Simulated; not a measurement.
A stack in vacuum: Ni-slab (√7×√7) on ZrB2(0001), Zr-ended-slab (2×2), twisted by 19.1° (the planes next to the gap being Zr below and Ni above; layers strained to one cell; started ferromagnetic); the local minimum reached from a spacing of 2.6 Å, and another start can end elsewhere.

Calculation: PBE+D3(BJ) (plane waves to 420 eV, PAW). Spin–orbit coupling is left out. Its k-point mesh 6×6×1, Fermi–Dirac width 0.05 eV. A dipole correction is on.

Q: Predict its spacing and binding.

A: 
```
Property                                                                        Value
-------------------------------------------------------------------  ----------------
gap between facing atomic planes                                               2.19 Å
step of the vacuum level across the stack (top less bottom)                  +0.68 eV
in-plane strain of Ni-slab against the same thin slab relaxed alone            -2.7 %
interaction energy of the frozen layers                                 -364.6 meV/Å²
interaction energy without the D3 term at this geometry                 -274.8 meV/Å²
work functions of the lower and upper faces                          4.51 and 5.19 eV
```
